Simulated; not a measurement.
Base system: C (space group Fmmm, No. 69; a = 2.4562 Å, b = 4.2509 Å, c = 6.7530 Å; layered, stacked along the Cartesian z axis).

The values are results of Kohn–Sham DFT with the r2SCAN+rVV10 functional, run with PAW and 500 eV plane waves, no spin-orbit coupling, not measurements.

One change was made to it. Results:

```csv
quantity,base,after
shortest interatomic distance,2.677 bohr,4.581 bohr
band gap,zero,zero
```

Task: What was done to the base?
A) C → Br
B) C → Ru
C) C → Pb

Result: B, C → Ru. For comparison, the shortest interatomic distance in the other runs: C → Br gives 4.405 bohr; C → Pb gives 6.232 bohr.

No phonon test of stability was made. As relaxed here, Ru, Br and Pb are hypothetical phases. The base started in Cmme and relaxed to Fmmm at this level. The final runs are not spin-polarised. All three left the parent's layered structure on relaxing: Ru and Pb went to I4/mmm, and Br formed Br₂ pairs within Fmmm. This is not the structure that C has at room temperature and ambient pressure.
